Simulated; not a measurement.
# Response to strain in GaP

Consider GaP in the zinc blende structure (space group F-43m, No. 216).

```yaml
crystal:
  lattice:
    - [0.00000, 2.75322, 2.75322]
    - [2.75322, 0.00000, 2.75322]
    - [2.75322, 2.75322, 0.00000]
  atoms:
    - { symbol: P, position: [0.75000, 0.75000, 0.75000] }
    - { symbol: Ga, position: [0.00000, 0.00000, 0.00000] }
```

Cartesian axes are those of the cell as printed.

Strains are applied to the cell and any free atomic positions relax; under biaxial strain the out-of-plane vector relaxes too.

Calculations: PBE (PAW; 420 eV plane waves; without spin-orbit coupling), earlier PAW set.

```tsv
variant	gap character	shortest interatomic distance	band gap
base	direct at Γ	4.506 bohr	1.58 eV
biaxial strain +1.83 %, plane normal [111], relaxed out of plane	indirect, Γ → T	4.511 bohr	1.16 eV
isotropic strain +3.49 %	direct at Γ	4.663 bohr	?
uniaxial strain ε_xx = +0.28 %	direct at Γ	4.510 bohr	1.55 eV
uniaxial strain ε_zz = +3.92 %	direct at Γ	4.565 bohr	1.18 eV
```

Q: Fill in the withheld entries from the trend.

A: 
- isotropic strain +3.49 %, band gap: 0.77 eV

No phonon test of stability was made. The real GaP has an indirect gap at ambient pressure; PBE orders its close-lying valleys differently. k-point labels follow each cell's own Brillouin zone.
